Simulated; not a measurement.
# A computed series for WC: response to strain

The reference is WC (space group P-6m2, No. 187; a = 2.922 Å, c = 2.846 Å; relaxed with 0.1 eV smearing). Axes: x lies along a and z along c of the hexagonal cell.

Strains are applied to the cell and any free atomic positions relax.

Calculations: Kohn–Sham DFT with the PBE functional, run with PAW and 420 eV plane waves, no SOC.

Candidates:
(a) uniaxial strain ε_xx = +1.50 %
(b) uniaxial strain ε_xx = −0.50 %
(c) uniaxial strain ε_xx = −3.00 %

Notes on the quantities. energy relative to the base: free energy F.

**Question.** Order them by energy relative to the base, highest first.

**Answer.** (c) uniaxial strain ε_xx = −3.00 % (+22 meV/atom), (a) uniaxial strain ε_xx = +1.50 % (+5.0 meV/atom), (b) uniaxial strain ε_xx = −0.50 % (+0.6 meV/atom)

Stability against distortions was not tested. The final runs are not spin-polarised.
